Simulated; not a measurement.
# A computed series for TiO2: response to strain

Start from TiO2 in the rutile structure (space group P4_2/mnm, No. 136).

TiO₂ has the tetragonal space group P4₂/mnm (No. 136), the rutile structure, Pearson symbol tP6. Conventional cell: a = b = 4.6434 Å, c = 2.9638 Å, α = β = γ = 90.00°. Ti on 2a sees 6 O at 1.958–2.004 Å (octahedral). O on 4f sees 3 Ti at 1.958–2.004 Å (trigonal planar). (Neighbours: up to the widest gap in distance over summed covalent radii, below 1.35, at either atom; cation-cation and far metal-metal contacts left out.)

Strains are applied to the cell and any free atomic positions relax.

Method: PBE/PAW, no spin-orbit coupling.

Candidates:
(a) isotropic strain +3.00 %
(b) isotropic strain +0.60 %
(c) isotropic strain +1.20 %
(d) isotropic strain +1.80 %

Notes on the quantities. energy relative to the base: free energy F.

**Question.** Order them by energy relative to the base, lowest first.

**Answer.** (b) isotropic strain +0.60 % (+2.2 meV/atom), (c) isotropic strain +1.20 % (+8.8 meV/atom), (d) isotropic strain +1.80 % (+19 meV/atom), (a) isotropic strain +3.00 % (+51 meV/atom)

Stability against distortions was not tested. All final runs are without spin polarisation.
